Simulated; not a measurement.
The structure below was relaxed with r2SCAN+rVV10, PAW, 500 eV (no spin-orbit coupling), earlier PAW set.

Space group Pm (No. 6); a = 5.605 Å, b = 3.237 Å, c = 12.812 Å, α = 90.00°, β = 90.39°, γ = 90.00°

```
atom  site  symmetry       x       y       z
----  ----  --------  ------  ------  ------
Mo      1b         m  0.8324  0.5000  0.2486
Mo      1a         m  0.3262  0.0000  0.2489
Mo      1a         m  0.6676  0.0000  0.7470
Mo      1b         m  0.1737  0.5000  0.7467
S       1b         m  0.8356  0.5000  0.6287
S       1a         m  0.3353  0.0000  0.6262
Se      1a         m  0.6598  0.0000  0.1176
S       1b         m  0.1613  0.5000  0.1300
Se      1a         m  0.6645  0.0000  0.3791
Se      1b         m  0.1648  0.5000  0.3817
Se      1b         m  0.8401  0.5000  0.8789
S       1a         m  0.3387  0.0000  0.8666
```

Q: Write out a cell with all atoms.

A: 
```xyz
12
Lattice="5.6046 0.0000 0.0000 0.0000 3.2373 0.0000 -0.0863 0.0000 12.8115" Properties=species:S:1:pos:R:3 pbc="T T T"
Mo     4.6438     1.6186     3.1846
Mo     1.8067     0.0000     3.1885
Mo     3.6773     0.0000     9.5697
Mo     0.9088     1.6186     9.5660
S      4.6290     1.6186     8.0548
S      1.8250     0.0000     8.0221
Se     3.6879     0.0000     1.5071
S      0.8927     1.6186     1.6658
Se     3.6912     0.0000     4.8574
Se     0.8909     1.6186     4.8902
Se     4.6325     1.6186    11.2606
S      1.8236     0.0000    11.1026
```
This is the conventional cell.

Each cell is one ordered arrangement of few atoms, which overstates ordering effects compared with a random alloy. Whether these cells are dynamically stable was not tested. The cell was made from MoSe2 by this change: x(S) = 0.5, 12 atoms, Pm.
